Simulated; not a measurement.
GaAs (F-43m), PBE with spin-orbit coupling, rigid bands. Band gap 0.39 eV, N_c = 1.39e17 cm⁻³ and N_v = 1.20e19 cm⁻³ at 300 K, conductivity masses of 0.0352 mₑ (electrons) and 0.415 mₑ (holes). Take k_BT = 0.02585 eV.

Question: Find the intrinsic carrier density and the intrinsic Fermi level.

Answer: n_i = √(N_c N_v) exp(−E_g/2k_BT) = 1.29e18 × exp(−7.54) = 6.8e14 cm⁻³. The level lies (k_BT/2) ln(N_v/N_c) = 58 meV from mid-gap (positive towards the conduction band). Each 0.1 eV added to the gap lowers n_i by a factor of 6.9.

Question: What thermal injection velocity √(2k_BT/πm) limits a ballistic channel?

Answer: 2.87e7 cm/s for electrons and 8.35e6 cm/s for holes, a ratio of √(m_h/m_e) = 3.43, for dilute carriers.

Rigid bands with the computed gap. PBE puts the gap of GaAs far too low, so this n_i is many orders of magnitude above that of the real material, and the electron mass is too light as well. Masses take one relaxation time for all states. Geometry: cell and atoms relaxed with PBEsol.
